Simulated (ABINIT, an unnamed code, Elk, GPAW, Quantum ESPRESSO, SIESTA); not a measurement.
## HfO2 (Fm-3m, 3 atoms in the cell) computed with different codes at matched settings

Self-consistent single point.

```xyz
3
Lattice="0.0000 2.5418 2.5418 2.5418 0.0000 2.5418 2.5418 2.5418 0.0000" Properties=species:S:1:pos:R:3 pbc="T T T"
Hf     0.0000     0.0000     0.0000
O      1.2709     1.2709     1.2709
O      3.8127     3.8127     3.8127
```

Shared settings, as the unnamed code writes them: kpoints.mp_grid.grid = 4 4 4; scf.occupations.method = fermi_dirac; scf.occupations.width = 0.02 eV. Potentials and cutoffs stand in the table.

| code | model | pressure (GPa) | gap on the mesh (eV) | cutoff |
|---|---|---|---|---|
| SIESTA | GGA PBE, numerical atomic orbitals DZP, PseudoDojo PBE standard norm-conserving potentials (rewritten from UPF to PSML) | 2.39 | 3.664 | grid 400 Ry |
| ABINIT | PBE, norm-conserving pseudopotentials (PseudoDojo nc-sr-05 PBE standard) | -0.45 | 3.817 | 84 Ry |
| GPAW | PBE, GPAW PAW datasets PBE (gpaw-data 1.0.1) | – | 3.778 | 950 eV |
| Elk | PBE, all-electron FP-LAPW, Elk's shipped species files, default APW+lo basis | – | 3.764 | default |
| Quantum ESPRESSO | PBE, PSlibrary PAW (PBE) pseudopotentials | -6.72 | 3.915 | 55 Ry |
| unnamed code | PBE, default PAW files | 1.13 | 3.766 | default |

A dash marks a value that a program does not give, or that is left out as unsure.

Gaps are read on the mesh.

On the unnamed code's run: spin-orbit coupling is off.

The spread over the programs that give each value: pressure within 9.11 GPa; gap on the mesh within 0.251 eV. Most of the spread in pressure comes from Quantum ESPRESSO, whose pressure at 55 Ry was not tested for convergence with the cutoff, so it is no measure of how far converged codes differ.

SIESTA uses small atom-centred bases, whose incompleteness enters pressures, forces and empty levels differently from a plane-wave cutoff. Elk treats all electrons, but the usual bases taken here (sphere radii, linearisation, local orbitals, empty states) were not tested for convergence, so the values are no reference for the others. The unnamed code's pressure is given at a fixed set of plane waves, as the other plane-wave codes print theirs; with its correction for the finite basis it is 2.06 GPa (the shift of 0.93 GPa shows how far the cutoff is from converged). The pressure of GPAW is left out: its cutoff lies under the one at which its stress was checked. In the gap, SIESTA (by 0.134) lies more than 0.12 eV from the median of the plane-wave programs.

On the base mesh (9 9 9) the same programs gave: the unnamed code pressure 1.19 GPa, gap on the mesh 3.877 eV; Quantum ESPRESSO pressure -6.71 GPa, gap on the mesh 4.023 eV; ABINIT pressure -0.44 GPa, gap on the mesh 3.927 eV; GPAW gap on the mesh 3.888 eV; Elk gap on the mesh 3.872 eV; SIESTA pressure 2.42 GPa, gap on the mesh 3.717 eV.

The pressures hardly change with the mesh. The gaps are larger on 9 9 9 because this odd mesh misses the zone-boundary point X, which 4 4 4 contains. A gap read on a mesh can only lie at or above the gap over the whole zone, so here the finer mesh gives the poorer gap.

The starting cell has typed, rounded lattice constants, without a prior relaxation at this level. Its lattice was rescaled by a random factor within 2.5 % of one.

Left out of this page: CP2K (on another mesh).

Keys are those of the unnamed code.
